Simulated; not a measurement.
Input:

```xyz
2
Lattice="3.8332 0.0000 0.0000 0.0000 3.8332 0.0000 1.9166 -1.9166 2.5615" Properties=species:S:1:pos:R:3 pbc="T T T"
S      0.0000     0.0000     0.0000
Mg     1.9166     1.9166     0.0000
```

No spin polarisation.

Level of theory: Kohn–Sham DFT with the PBE functional, run with PAW and 420 eV plane waves, scalar-relativistic without spin-orbit coupling, earlier PAW set. k-mesh 11×11×11 (Γ-centred); smearing 0.05 eV (Fermi–Dirac).

Task: Predict the valence-band top at Γ, gap character and electron mass.

Result: The valence-band top at Γ (three highest levels, from the VBM) is 0.00, 0.00, -0.27 eV and the gap character is indirect, Γ → M. The electron mass comes out as 0.46 mₑ along k, 0.31 mₑ across (at X).

The cells carry an imposed strain or load. Effective masses come from finite differences of ±0.01 Å⁻¹. Along k means along the line from Γ to the band edge. No phonon test of stability was made. The cell was made from MgS in the rock salt structure (space group Fm-3m, No. 225) by this change: biaxial strain +3.66 %, plane normal [001], relaxed out of plane.
